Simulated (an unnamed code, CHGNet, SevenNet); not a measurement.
## MoGe2 (I4/mmm, No. 139, 3 atoms in the cell; start mp-10201): properties by level of theory

```
level (code)         lattice parameter a (Å)  lattice parameter c (Å)
-------------------  -----------------------  -----------------------
CHGNet 0.3.0                           3.343                    8.310
CHGNet-r²SCAN                          3.367                    7.977
SevenNet-0                             3.341                    8.302
PBE-D3(BJ) (unnamed code)                    3.298                    8.193
```

Caveats: the relaxation could not lower the start's symmetry, so the cell can be a saddle point above a distorted one (CHGNet 0.3.0, CHGNet-r²SCAN, SevenNet-0, PBE-D3(BJ)). The unnamed code's density-functional and Hartree–Fock values are scalar-relativistic unless marked +SOC, with PAW data made under PBE.

Computed values are for the static lattice.

A start named mp-… is a Materials Project structure, which need not be a measured phase.

The unnamed code is an electronic-structure program.
